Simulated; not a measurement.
# Cd, response to strain

Consider Cd in the hcp (Mg type) structure (space group P6_3/mmc, No. 194; relaxed with 0.1 eV smearing).

```
CELL_PARAMETERS angstrom
      3.02943     0.00000     0.00000
     -1.51472     2.62357     0.00000
      0.00000     0.00000     5.75892
ATOMIC_POSITIONS crystal
  Cd 0.66667 0.33333 0.75000
  Cd 0.33333 0.66667 0.25000
```

Strains are applied to the cell and any free atomic positions relax.

Computed with PBE (PAW, spin-orbit coupling left out).

Notes on the quantities. pressure: mean of the normal stresses, compression positive.

```csv
isotropic strain (%),pressure (GPa)
-3,5.3
-2.5,?
-1.5,2.3
-1,1.5
0,0.0
0.5,-0.6
1,-1.2
1.5,-1.7
2,-2.1
```

Q: Fit P = P₀ − Bδ + Cδ² with δ = (1 + ε)³ − 1 to the rows shown and predict the withheld row.

A: Least squares on the printed values gives P₀ = 0.0 GPa, B = 45.0 GPa (at held cell shape), C = 177 GPa (largest residual 0.0 GPa); this predicts 4.2 GPa, and the run gives 4.2 GPa, in agreement.

No phonon test of stability was made.
